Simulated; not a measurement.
RbCl: response to strain

Consider RbCl in the rock salt structure (space group Fm-3m, No. 225).

```yaml
crystal:
  lattice:
    - [0.00000, 3.34891, 3.34891]
    - [3.34891, 0.00000, 3.34891]
    - [3.34891, 3.34891, 0.00000]
  atoms:
    - { symbol: Cl, position: [0.00000, 0.00000, 0.00000] }
    - { symbol: Rb, position: [0.50000, 0.50000, 0.50000] }
```

Cartesian axes are those of the cell as printed.

Strains are applied to the cell and any free atomic positions relax; under biaxial strain the out-of-plane vector relaxes too.

Level of theory: PBE (PAW, spin-orbit coupling left out).

Notes on the quantities. energy relative to the base: free energy F.

| case | energy relative to the base | electron mass | space group | shortest interatomic distance | band gap |
|---|---|---|---|---|---|
| base | 0 meV/atom | 0.44 mₑ (at Γ) | Fm-3m (No. 225) | 3.349 Å | 4.84 eV |
| biaxial strain −3.15 %, plane normal [001], relaxed out of plane | +9.6 meV/atom | 0.40 mₑ along k, 0.44 mₑ across (at Γ) | I4/mmm (No. 139) | 3.243 Å | 4.97 eV |
| biaxial strain −2.39 %, plane normal [111], relaxed out of plane | +3.0 meV/atom | 0.43 mₑ (at Γ) | R-3m (No. 166) | 3.323 Å | 4.88 eV |
| biaxial strain −2.12 %, plane normal [111], relaxed out of plane | +2.3 meV/atom | 0.43 mₑ (at Γ) | R-3m (No. 166) | 3.326 Å | 4.87 eV |
| isotropic strain −5.71 % | +62 meV/atom | 0.40 mₑ (at Γ) | Fm-3m (No. 225) | 3.158 Å | 5.43 eV |
| isotropic strain −0.84 % | +1.1 meV/atom | 0.43 mₑ (at Γ) | Fm-3m (No. 225) | 3.321 Å | 4.91 eV |
| isotropic strain −0.58 % | +0.5 meV/atom | 0.43 mₑ (at Γ) | Fm-3m (No. 225) | 3.329 Å | 4.89 eV |
| uniaxial strain ε_zz = +0.51 % | +0.1 meV/atom | 0.44 mₑ (at Γ) | I4/mmm (No. 139) | 3.349 Å | 4.82 eV |
| uniaxial strain ε_zz = +2.85 % | +2.6 meV/atom | 0.43 mₑ along z, 0.45 mₑ across (at Γ) | I4/mmm (No. 139) | 3.349 Å | 4.74 eV |

Masses are band curvatures over ±0.01 Å⁻¹ around the edge. Along k means along the line from Γ to the band edge. Whether these cells are dynamically stable was not tested.
